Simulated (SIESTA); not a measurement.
A self-consistent single point of Cu (Fm-3m, 1 atom in the cell) with SIESTA

Method of the run: SIESTA with GGA PBE, numerical atomic orbitals DZP, PseudoDojo PBE standard norm-conserving potentials (rewritten from UPF to PSML).

Input as run:

```
# files in the folder: Cu.psml (PseudoDojo PBE standard)
SystemName  Cu
SystemLabel siesta

NumberOfAtoms                1
NumberOfSpecies              1
%block ChemicalSpeciesLabel
  1 29 Cu
%endblock ChemicalSpeciesLabel
LatticeConstant              1.0 Ang
%block LatticeVectors
     0.000000000    1.806602000    1.806602000
     1.806602000    0.000000000    1.806602000
     1.806602000    1.806602000    0.000000000
%endblock LatticeVectors
AtomicCoordinatesFormat      Bohr
%block AtomicCoordinatesAndAtomicSpecies
     0.000000000    0.000000000    0.000000000  1
%endblock AtomicCoordinatesAndAtomicSpecies

XC.functional                GGA
XC.authors                   PBE
PAO.BasisSize                DZP
PAO.EnergyShift              0.01 Ry
MeshCutoff                   350 Ry
%block kgrid.MonkhorstPack
   16   0   0  0.0
    0  16   0  0.0
    0   0  16  0.0
%endblock kgrid.MonkhorstPack
OccupationFunction           FD
ElectronicTemperature        136.0 meV

MaxSCFIterations             150
SCF.Mixer.Method             Broyden
SCF.Mixer.Weight             0.1
SCF.Mixer.History            6
SCF.DM.Tolerance             1.0E-05
Diag.ParallelOverK           true
WriteForces                  true
```

Output (repeated stretches shortened):

```
reinit: Reading from file input.fdf

reinit: System Name: Cu
reinit: System Label: siesta

coor:   Atomic-coordinates input format  =     Cartesian coordinates
coor:                                            (in Bohr units)

siesta: Atomic coordinates (Bohr) and species
siesta:      0.00000   0.00000   0.00000  1        1

siesta: System type = bulk

initatomlists: Number of atoms, orbitals, and projectors:      1    19    18

siesta: ******************** Simulation parameters ****************************
redata: Spin configuration                          = none
redata: Time-Reversal Symmetry                      = T
redata: Number of Atomic Species                    =        1
redata: Mesh Cutoff                                 =   350.0000 Ry
redata: Net charge of the system                    =     0.0000 |e|
redata: Min. number of SCF Iter                     =        0
redata: Max. number of SCF Iter                     =      150
redata: SCF convergence failure will abort job
redata: SCF mix quantity                            = Hamiltonian
redata: Mix DM or H after convergence               =   F
redata: Recompute H after scf cycle                 =   F
redata: Mix DM in first SCF step                    =   T
redata: No kicks to SCF
redata: DM Mixing Weight for Kicks                  =     0.5000
redata: Require Harris convergence for SCF          =   F
redata: Harris energy tolerance for SCF             =     0.000100 eV
redata: Require DM convergence for SCF              =   T
redata: DM tolerance for SCF                        =     0.000010
redata: Require EDM convergence for SCF             =   F
redata: EDM tolerance for SCF                       =     0.001000 eV
redata: Require H convergence for SCF               =   T
redata: Hamiltonian tolerance for SCF               =     0.001000 eV
redata: Require (free) Energy convergence for SCF   =   F
redata: (free) Energy tolerance for SCF             =     0.000100 eV
redata: Using DFT-D3 dispersion                     =   F
redata: Using Saved Data (generic)                  =   F
redata: Method of Calculation                       = Diagonalization
redata: Electronic Temperature                      =  1578.2145 K
redata: Number of TDED substeps                     =        3
redata: Dynamics option                             = Single-point calculation
redata: Save all siesta data in one NC              =   F
redata: ***********************************************************************

%block SCF.Mixers
  Broyden
%endblock SCF.Mixers

%block SCF.Mixer.Broyden
  # Mixing method
  method broyden

  # Mixing options
  weight 0.1000
  weight.linear 0.1000
  weight.prime 0.1000
  history 6
%endblock SCF.Mixer.Broyden

DM_history_depth set to one: no extrapolation allowed by default for geometry relaxation
Size of DM history Fstack: 1
Total number of electrons:    19.000000
Total ionic charge:    19.000000

* ProcessorY, Blocksize:    1  20

* Orbital distribution balance (max,min):    19    19

k-point displ. along   1 input, could be:     0.00    0.50
k-point displ. along   2 input, could be:     0.00    0.50
k-point displ. along   3 input, could be:     0.00    0.50
 Kpoints in:         2304 . Kpoints trimmed:         2192

siesta: k-grid: Number of k-points = 2192
siesta: k-points from Monkhorst-Pack grid
siesta: k-cutoff (effective) =    20.439 Ang
siesta: k-point supercell and displacements
siesta: k-grid:    16     0     0      0.000
siesta: k-grid:     0    16     0      0.000
siesta: k-grid:     0     0    16      0.000

diag: Algorithm                                     = D&C
diag: Parallel over k                               =   F
diag: Use parallel 2D distribution                  =   F
diag: Parallel block-size                           = 20
diag: Parallel distribution                         =     1 x     1
diag: Used triangular part                          = Lower
diag: Absolute tolerance                            =  0.100E-15
diag: Orthogonalization factor                      =  0.100E-05
diag: Memory factor                                 =  1.0000

superc: Internal auxiliary supercell:     7 x     7 x     7  =     343
superc: Number of atoms, orbitals, and projectors:    343   6517   6174

                        Single-point calculation

superc: Internal auxiliary supercell:     7 x     7 x     7  =     343
superc: Number of atoms, orbitals, and projectors:    343   6517   6174

outcell: Unit cell vectors (Ang):
        0.000000    1.806602    1.806602
        1.806602    0.000000    1.806602
        1.806602    1.806602    0.000000

outcell: Cell vector modules (Ang)   :    2.554921    2.554921    2.554921
outcell: Cell angles (23,13,12) (deg):     60.0000     60.0000     60.0000
outcell: Cell volume (Ang**3)        :     11.7928
new_DM -- step:     1
Initializing Density Matrix...

Attempting to read DM from file... Failed...
DM filled with atomic data:

InitMesh: MESH = 24 x 24 x 24 = 13824
InitMesh: Mesh cutoff (required, used) =   350.000   365.814 Ry

stepf: Fermi-Dirac step function

        iscf     Eharris(eV)        E_KS(eV)     FreeEng(eV)     dDmax    Ef(eV) dHmax(eV)
   scf:    1    -5115.792193    -5144.855005    -5144.911905  1.527731  3.804712 26.312750
   scf:    2    -5158.504192    -5152.174516    -5152.215475  0.585803  2.163991 17.875616
   scf:    3    -5160.169425    -5158.332054    -5158.349999  0.793460 -0.725905  0.206106
   scf:    4    -5158.332847    -5158.332460    -5158.350468  0.007161 -0.744537  0.181956
   scf:    5    -5158.333776    -5158.333179    -5158.351373  0.024331 -0.815837  0.095175
   scf:    6    -5158.333372    -5158.333292    -5158.351606  0.017564 -0.870848  0.030795
   [... 7 lines left out ...]
   scf:   14    -5158.333265    -5158.333264    -5158.351627  0.000042 -0.897615  0.001613
   scf:   15    -5158.333265    -5158.333265    -5158.351627  0.000027 -0.897622  0.001238
   scf:   16    -5158.333265    -5158.333265    -5158.351627  0.000018 -0.897627  0.000983
   scf:   17    -5158.333265    -5158.333265    -5158.351627  0.000011 -0.897633  0.000807
   scf:   18    -5158.333265    -5158.333265    -5158.351627  0.000008 -0.897638  0.000680

SCF Convergence by DM+H criterion
max |DM_out - DM_in|         :     0.0000076152
max |H_out - H_in|      (eV) :     0.0006798958
SCF cycle converged after 18 iterations

Using DM_out to compute the final energy and forces

siesta: E_KS(eV) =            -5158.3333

siesta: E_KS - E_eggbox =     -5158.3333

siesta: Atomic forces (eV/Ang):
     1   -0.000000   -0.000000    0.000000
   Tot   -0.000000   -0.000000    0.000000
   Max    0.000000
   Res    0.000000    sqrt( Sum f_i^2 / 3N )
   Max    0.000000    constrained

Stress tensor Voigt[x,y,z,yz,xz,xy] (kbar):        8.57        8.57        8.57       -0.96       -0.96       -0.96
(Free)E + p*V (eV/cell)    -5158.4147
Target enthalpy (eV/cell)    -5158.3516

siesta: Program's energy decomposition (eV):
siesta: Ebs     =      -697.733186
siesta: Eions   =      6330.463553
siesta: Ena     =       305.708708
siesta: Ekin    =      2365.064402
siesta: Enl     =      -907.569270
siesta: Eso     =         0.000000
siesta: Edftu   =         0.000000
siesta: DEna    =        40.938177
siesta: DUscf   =         2.367094
siesta: DUext   =         0.000000
siesta: Ex      =      -602.401643
siesta: Ec      =       -31.977180
siesta: Exc     =      -634.378823
siesta: Eharris =     -5158.333265
siesta: Etot    =     -5158.333265
siesta: FreeEng =     -5158.351627

siesta: Stress tensor (static) (eV/Ang**3):
siesta:     0.005350   -0.000602   -0.000602
siesta:    -0.000602    0.005350   -0.000602
siesta:    -0.000602   -0.000602    0.005350

siesta: Cell volume =         11.792814 Ang**3

siesta: Pressure (static):
siesta:                Solid            Molecule  Units
siesta:          -0.00005827         -0.00005827  Ry/Bohr**3
siesta:          -0.00534977         -0.00534977  eV/Ang**3
siesta:          -8.57127509         -8.57127509  kBar
```

The run converged in 18 iterations.

The starting cell comes from a database of computed structures (which also holds hypothetical and non-ambient phases and stackings), without a prior relaxation at this level. Its lattice was rescaled by a random factor within 2.5 % of one. Spin polarisation is off. Values carry the incompleteness of an atom-centred basis. The off-diagonal stresses of -0.96 kbar are a numerical artefact: in an undistorted fcc crystal they vanish by symmetry.

Cost on one core of a shared machine: roughly 60 s.
